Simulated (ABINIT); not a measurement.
**Input and output of a self-consistent single point for HgI (I4/mmm, 4 atoms in the cell) (ABINIT)**

Level of theory: LDA (PW92), PAW (JTH v2.0 LDA PAW) (plane waves; ABINIT 10.0.3).

This input was run:

```
# HgI, JTH v2.0 LDA PAW
pp_dirpath "./"
pseudos "Hg.LDA_PW-JTH.xml, I.LDA_PW-JTH.xml"
acell 13.0237359976 13.0237359976 13.0237359976
rprim
        -0.3678569242    0.3678569242    0.8540272634
         0.3678569242   -0.3678569242    0.8540272634
         0.3678569242    0.3678569242   -0.8540272634
natom 4
ntypat 2
znucl 80 53
typat 1 1 2 2
xred
         0.8884400000    0.8884400000    0.0000000000
         0.1115600000    0.1115600000    0.0000000000
         0.6544200000    0.6544200000    0.0000000000
         0.3455800000    0.3455800000    0.0000000000
ecut 42 Ry
pawecutdg 84 Ry
pawxcdev 0
occopt 3
tsmear 0.02 eV
nband 25
kptopt 1
ngkpt 5 5 5
nshiftk 1
shiftk 0 0 0
nstep 50
tolvrs 1.0e-11
prtwf 0
prtden 0
prtvol 1
enunit 1
```

Log, with long lists cut:

```
 Symmetries : space group I4/m m m (#139); Bravais tI (body-center tetrag.)

 -outvars: echo values of preprocessed input variables --------
            acell      1.3023735998E+01  1.3023735998E+01  1.3023735998E+01 Bohr
             ecut      2.10000000E+01 Hartree
           enunit           1
              ixc       -1012
         kptrlatt        5    0    0      0    5    0      0    0    5
          kptrlen      4.79087147E+01
            natom           4
            nband          25
            ngfft          54      54      54
          ngfftdg          80      80      80
             nkpt          18
            nstep          50
             nsym          16
           ntypat           2
           occopt           3
        pawecutdg      4.20000000E+01 Hartree
         pawxcdev           0
            rprim     -3.6785692420E-01  3.6785692420E-01  8.5402726340E-01
                       3.6785692420E-01 -3.6785692420E-01  8.5402726340E-01
                       3.6785692420E-01  3.6785692420E-01 -8.5402726340E-01
          spgroup         139
           tolvrs      1.00000000E-11
           tsmear      7.34986508E-04 Hartree
            typat      1  1  2  2
           useylm           1
             xred      8.8844000000E-01  8.8844000000E-01  0.0000000000E+00
                       1.1156000000E-01  1.1156000000E-01  0.0000000000E+00
                       6.5442000000E-01  6.5442000000E-01  0.0000000000E+00
                       3.4558000000E-01  3.4558000000E-01  0.0000000000E+00
            znucl       80.00000   53.00000

== DATASET  1 ==================================================================

 Real(R)+Recip(G) space primitive vectors, cartesian coordinates (Bohr,Bohr^-1):
 R(1)= -4.7908715  4.7908715 11.1226256  G(1)=  0.0000000  0.1043651  0.0449534
 R(2)=  4.7908715 -4.7908715 11.1226256  G(2)=  0.1043651  0.0000000  0.0449534
 R(3)=  4.7908715  4.7908715-11.1226256  G(3)=  0.1043651  0.1043651  0.0000000
 Unit cell volume ucvol=  1.0211660E+03 bohr^3
 Angles (23,13,12)=  1.36832982E+02  1.36832982E+02  6.26951268E+01 degrees

 Coarse grid specifications (used for wave-functions):

 getcut: wavevector=  0.0000  0.0000  0.0000  ngfft=  54  54  54
         ecut(hartree)=     21.000   => boxcut(ratio)=   2.01060

 Fine grid specifications (used for densities):

 getcut: wavevector=  0.0000  0.0000  0.0000  ngfft=  80  80  80
         ecut(hartree)=     42.000   => boxcut(ratio)=   2.10565

   9.39466691E+03                                ecore*ucvol(ha*bohr**3)

_setup2: Arith. and geom. avg. npw (full set) are    4693.016    4693.002

--- !BeginCycle
solver: {iscf: 17, nstep: 50, nline: 4, wfoptalg: 10, }
tolerances: {tolvrs: 1.00E-11, }
...

     iter   Etot(hartree)      deltaE(h)  residm     nres2
 ETOT  1  -108.15066661868    -1.082E+02 6.168E-02 3.057E+01
 ETOT  2  -108.45383322874    -3.032E-01 3.095E-03 3.407E+01
 ETOT  3  -108.38026207339     7.357E-02 7.745E-04 1.126E+01
 ETOT  4  -108.36605332919     1.421E-02 9.151E-04 1.538E+00
 ETOT  5  -108.36561097481     4.424E-04 2.156E-04 1.244E+00
 ETOT  6  -108.36546574521     1.452E-04 1.436E-04 7.121E-01
   [... 15 lines left out ...]
 ETOT 22  -108.36457476753     1.057E-11 9.489E-06 1.655E-09
 ETOT 23  -108.36457476753    -2.842E-14 5.460E-06 2.817E-10
 ETOT 24  -108.36457476753     8.384E-13 8.272E-06 1.299E-11
 ETOT 25  -108.36457476753     1.080E-12 4.702E-06 1.067E-11
 ETOT 26  -108.36457476753    -2.160E-12 7.153E-06 3.568E-12

 At SCF step   26       nres2   =  3.57E-12 < tolvrs=  1.00E-11 =>converged.

 Cartesian components of stress tensor (hartree/bohr^3)
  sigma(1 1)=  7.40533372E-05  sigma(3 2)=  0.00000000E+00
  sigma(2 2)=  7.40533372E-05  sigma(3 1)=  0.00000000E+00
  sigma(3 3)=  1.21934875E-04  sigma(2 1)=  0.00000000E+00

 ----iterations are completed or convergence reached----

 reduced coordinates (array xred) for    4 atoms
       0.888440000000      0.888440000000      0.000000000000
       0.111560000000      0.111560000000      0.000000000000
       0.654420000000      0.654420000000      0.000000000000
       0.345580000000      0.345580000000      0.000000000000
 cartesian forces (eV/Angstrom) at end:
    1      0.00000000000000     0.00000000000000    -0.03248299398192
    2     -0.00000000000000    -0.00000000000000     0.03248299398192
    3      0.00000000000000     0.00000000000000     0.10182586307700
    4     -0.00000000000000     0.00000000000000    -0.10182586307700
 frms,max,avg= 4.3634182E-02 1.0182586E-01   0.000E+00  0.000E+00  0.000E+00 e/A
 length scales= 13.023735997600 13.023735997600 13.023735997600 bohr
              =  6.891864260623  6.891864260623  6.891864260623 angstroms
 Fermi (or HOMO) energy (eV) =  -1.87485   Average Vxc (eV)=  -8.59813
 Eigenvalues (   eV  ) for nkpt=  18  k points:
 kpt#   1, nband= 25, wtk=  0.00800, kpt=  0.0000  0.0000  0.0000 (reduced coord)
 -14.80645  -14.08106   -9.78449   -8.79058   -8.79058   -8.19652   -8.18613   -8.03157
  -7.99663   -7.95032   -7.95032   -7.66040   -5.97545   -5.54848   -5.42144   -4.06351
  -4.06351   -3.51533   -3.51533    0.20754    1.93993    1.93993    3.13734    3.53398
   4.02356
 prteigrs : prtvol=0 or 1, do not print more k-points.

--- !EnergyTerms
comment             : Components of total free energy in Hartree
kinetic             :  2.73724275848223E+01
hartree             :  2.76672723817512E+01
xc                  : -1.48775275372614E+01
Ewald energy        : -8.07525708671711E+01
psp_core            :  9.19994089869308E+00
local_psp           : -7.49228059694887E+01
spherical_terms     : -2.05131386517380E+00
internal            : -1.08364577373828E+02
'-kT*entropy'       :  1.19167327735613E-15
total_energy        : -1.08364577373828E+02
total_energy_eV     : -2.94875011174592E+03
...

-Cartesian components of stress tensor (GPa)         [Pressure= -2.6483E+00 GPa]
- sigma(1 1)=  2.17872404E+00  sigma(3 2)=  0.00000000E+00
- sigma(2 2)=  2.17872404E+00  sigma(3 1)=  0.00000000E+00
- sigma(3 3)=  3.58744728E+00  sigma(2 1)=  0.00000000E+00

 Calculation completed.
```

The run converged in 26 iterations.

The starting cell comes from a database of computed structures (which also holds hypothetical and non-ambient phases and stackings), without a prior relaxation at this level.

Cost on one core of a shared machine: roughly 4 min.
